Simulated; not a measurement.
We consider fcc Ce, described by BLYP (plane waves, PAW).

Numerical settings: plane-wave cutoff 520 eV, 18×18×18 k mesh, Fermi–Dirac smearing 0.05 eV, spin-polarised with parallel moments, scalar-relativistic PAW data made under PBE.

Cell (measured lattice):

```yaml
crystal:
  lattice:
    - [0.00000, 2.58000, 2.58000]
    - [2.58000, 0.00000, 2.58000]
    - [2.58000, 2.58000, 0.00000]
  atoms:
    - { symbol: Ce, position: [0.00000, 0.00000, 0.00000], spin: 1.0 }
```

Task: Predict the magnetic moment per atom (the cell's total over its atoms).

Result: 
magnetic moment per atom (the cell's total over its atoms): 0.60 μB

The run finds no gap.

Note: the magnetic order was assumed, not searched for or taken from measurement; the 4f shell is treated without U or exact exchange, so its levels and filling can be wrong; cell and atoms aren't relaxed at this level (pressure -2.8 GPa).

Spins in the cell block are starting values.

Moments are spin moments.

Spin–orbit coupling is not included.

Computed values are for the static lattice.

The program is a code for electronic structure.
